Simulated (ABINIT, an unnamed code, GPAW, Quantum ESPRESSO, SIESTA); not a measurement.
## Code comparison for NaBi (P4/mmm, 2 atoms in the cell)

Self-consistent single point.

```yaml
crystal:
  lattice:
    - [3.40520, 0.00000, 0.00000]
    - [0.00000, 3.40520, 0.00000]
    - [0.00000, 0.00000, 4.86714]
  atoms:
    - { symbol: Na, position: [0.50000, 0.50000, 0.50000] }
    - { symbol: Bi, position: [0.00000, 0.00000, 0.00000] }
```

All programs got the same cell, k-point mesh and kind of occupations (in the unnamed code's words: kpoints.mp_grid.grid = 10 10 7; scf.occupations.method = fermi_dirac; scf.occupations.width = 0.1 eV); potentials, basis and cutoffs are each program's usual ones.

```csv
code,model,pressure (GPa),k-points,cutoff
SIESTA,"GGA PBEsol, numerical atomic orbitals DZP, PseudoDojo PBEsol standard norm-conserving potentials (rewritten from UPF to PSML)",-0.60,360,grid 300 Ry
GPAW,"PBEsol, GPAW PAW datasets PBEsol (made by gpaw-setup)",-0.42,84,850 eV
Quantum ESPRESSO,"PBEsol, SSSP 1.1.2 efficiency (PBE) pseudopotentials",-0.72,84,40 Ry
ABINIT,"PBEsol, norm-conserving pseudopotentials (PseudoDojo nc-sr-04 PBEsol standard)",-0.39,84,44 Ha
unnamed code,"PBEsol, PAW files made with PBE",-0.37,84,default
```

The spread over the programs that give each value: pressure within 0.35 GPa.

The starting cell comes from a database of computed structures (which also holds hypothetical and non-ambient phases and stackings), without a prior relaxation at this level. On the unnamed code's run: Spin-orbit coupling is off.

Q: Why do the programs differ, and what cannot be compared?

A: Differences of this kind can come from the potentials, where these differ, and from what each basis and cutoff leave unconverged. The valence holds different numbers of electrons (SIESTA 24, GPAW 22, Quantum ESPRESSO 24, ABINIT 24, the unnamed code 24). The zero of total energies and Fermi levels follows the potentials and each program's conventions, so they are not compared here. SIESTA uses small atom-centred bases, whose incompleteness enters pressures, forces and empty levels differently from a plane-wave cutoff. The unnamed code's pressure is given at a fixed set of plane waves, as the other plane-wave codes print theirs. The programs reduce the same mesh by symmetry to different extents, which changes the work and not the result.

Left out of this page: Elk and FLEUR (not drawn, or without a comparable value).

Keys are those of the unnamed code.
